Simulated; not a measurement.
AlN (P6_3mc), PBEsol, rigid bands: N_c = 4.19e18 cm⁻³ at 300 K and an electron conductivity mass of 0.310 mₑ along y (a = (3.11, 0.00, 0.00) Å; b = (-1.56, 2.70, 0.00) Å; c = (0.00, 0.00, 4.98) Å).

Problem. For 1e16 electrons per cm³ at 300 K, place the Fermi level, estimate the Seebeck coefficient of a parabolic band with constant τ, and give mobility and conductivity for τ = 50 fs.

Solution. The level lies k_BT ln(N_c/n) = 0.156 eV below the conduction-band minimum. S ≈ −(k_B/e)[ln(N_c/n) + 5/2] = -736 μV/K, against -734 μV/K from the full bands (mean over directions). μ = eτ/m = 284 cm²/(V·s) and σ = neμ = 0.455 S/cm. τ is assumed, not computed.

Band transport and this doping are assumed; polarons and phonon drag are left out. Spin-orbit coupling is left out.
